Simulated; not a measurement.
## Response to strain in ZnS

Consider ZnS in the wurtzite structure (space group P6_3mc, No. 186; a = 3.7822 Å, c = 6.2077 Å). Axes: x lies along a and z along c of the hexagonal cell.

Strains are applied to the cell and any free atomic positions relax; under biaxial strain the out-of-plane vector relaxes too.

Method: PBEsol (PAW; 420 eV plane waves; scalar-relativistic without spin-orbit coupling).

Notes on the quantities. pressure: mean of the normal stresses, compression positive.

```tsv
change	out-of-plane strain	pressure	band gap
base	–	0.0 kbar	2.15 eV
biaxial strain +0.60 %, plane normal [001], relaxed out of plane	-0.36 %	-6.2 kbar	2.14 eV
biaxial strain +1.20 %, plane normal [001], relaxed out of plane	-0.72 %	-12.2 kbar	2.13 eV
biaxial strain +1.80 %, plane normal [001], relaxed out of plane	-1.08 %	-17.9 kbar	2.07 eV
biaxial strain +2.40 %, plane normal [001], relaxed out of plane	-1.44 %	-23.4 kbar	2.01 eV
biaxial strain +3.00 %, plane normal [001], relaxed out of plane	-1.78 %	-28.7 kbar	1.95 eV
```

No phonon test of stability was made.
